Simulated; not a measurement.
Consider a (001) superlattice of 4 unit cells of BaSnO3 and 4 of LaScO3 (both in the cubic perovskite type), in-plane lattice that of BaSnO3; the cell holds Ba4O24Sn4La4Sc4 (LaScO3 held in this type, which need not be the stable form; untilted, as the cell's symmetry holds it, where a distortion can lie lower; ending in P4mm with a mean c/a of 0.99, so no longer cubic).

The numbers are results of PBE (plane waves to 420 eV, PAW), not measurements. Scalar-relativistic, without spin–orbit coupling. Its k-point mesh 9×9×1, Fermi–Dirac width 0.05 eV.

**Question.** Predict its period.

**Answer.** period: 33.23 Å
in-plane lattice vector: 4.176 Å
strain of bulk LaScO3 held on this lattice, in plane and along the normal: +2.59 %, then -1.14 %
band offsets: not given, since the middle of a layer isn't like its bulk (the averaged potential bends, or planes rumple or pair)
